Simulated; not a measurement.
**Effect of Tl on a Al site (arrangement B) on TiAl**

Consider a 16-atom supercell of TiAl (space group P4/mmm, No. 123; a = 2.813 Å, c = 4.058 Å) at its relaxed geometry.

The change: one Al atom is replaced by Tl, atoms relaxed at fixed cell, starting from a slightly rattled geometry.

Method: DFT with r2SCAN, PAW potentials and a 500 eV plane-wave cutoff, no spin-orbit coupling. Settings: 6×6×6 k-points, 0.05 eV Fermi–Dirac smearing.

The pressure goes from zero to 3.0 GPa and the largest displacement of a host atom from its site in the perfect cell amounts to 0.10 Å. The mean distance from the defect site to its nearest host atoms stays essentially unchanged (2.81 Å against 2.82 Å).

In so small a cell the defect repeats every few ångströms: this is an ordered compound, not a dilute defect. All final runs are without spin polarisation. The defect cell is not spin-polarised.
